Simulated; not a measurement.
Start from MnSi (space group P2_13, No. 198; a = 4.518 Å; ferromagnetic).

Level of theory: PBE, spin-orbit coupling left out, earlier PAW set.

Base values:

| Property | Result |
|---|---|
| Largest site moment | 0.98 μB |
| Magnetic state | ferromagnetic |
| Volume per atom | 11.53 Å³ |

Now apply this change: Al takes the place of Si on all its sites, then cell and atoms are relaxed.

**Question.** How does this affect the largest site moment, magnetic state and volume per atom?

**Answer.** The largest site moment rises by 1.065 μB to 2.05 μB; the magnetic state stays ferromagnetic; the volume per atom goes up by 1.88 Å³ (11.53 Å³ → 13.41 Å³).

Other magnetic orders, which the real material may have, were not ruled out. Whether these cells are dynamically stable was not tested. As relaxed here, MnAl is a hypothetical phase, not in the database extracts checked.
